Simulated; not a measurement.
## Effect of biaxial strain −2.50 %, plane normal [001], relaxed out of plane on RbBr

Consider RbBr in the rock salt structure (space group Fm-3m, No. 225; a = 7.0177 Å). Axes: x, y, z lie along the cube axes.

It is then changed as follows: biaxial strain −2.50 %, plane normal [001], relaxed out of plane (Cartesian); in-plane vectors clamped, the third vector and the atoms free.

Level of theory: Kohn–Sham DFT with the PBE functional, run with PAW and 420 eV plane waves, no SOC. k-mesh 8×8×8 (Γ-centred); smearing 0.05 eV (Fermi–Dirac).

The volume per atom drops by 1.796 Å³ (43.20 Å³ → 41.41 Å³) and the space group becomes I4/mmm (No. 139) (base: Fm-3m (No. 225)). The shortest interatomic distance falls by 0.088 Å, from 3.509 Å to 3.421 Å and the energy grows by 5.7 meV/atom. The pressure (mean of the normal stresses, compression positive) goes from zero to 0.61 GPa and the band gap increases by 0.09 eV, from 4.19 eV to 4.28 eV. The gap character is still direct at Γ and the electron mass becomes 0.36 mₑ out of plane, 0.39 mₑ in plane (at Γ) (base: 0.39 mₑ (at Γ)). The valence-band top at Γ (three highest levels, from the VBM) changes from 0.00, 0.00, 0.00 eV to 0.00, 0.00, -0.03 eV and the valley order (the lowest conduction-band minima on the path, energy above the VBM, named in the base's zone) becomes Γ 4.28 eV; X along [100] 5.62 eV; X along [001] 5.65 eV (base: Γ 4.19 eV; X along ⟨100⟩ 5.67 eV). The out-of-plane strain is +0.82 % and the ratio −ε⊥/ε∥ comes out as 0.33. The mean in-plane stress (compression positive) amounts to +0.9 GPa.

Effective masses come from finite differences of ±0.01 Å⁻¹. No phonon test of stability was made. Labels are those of the standard path for the cell's own space group.
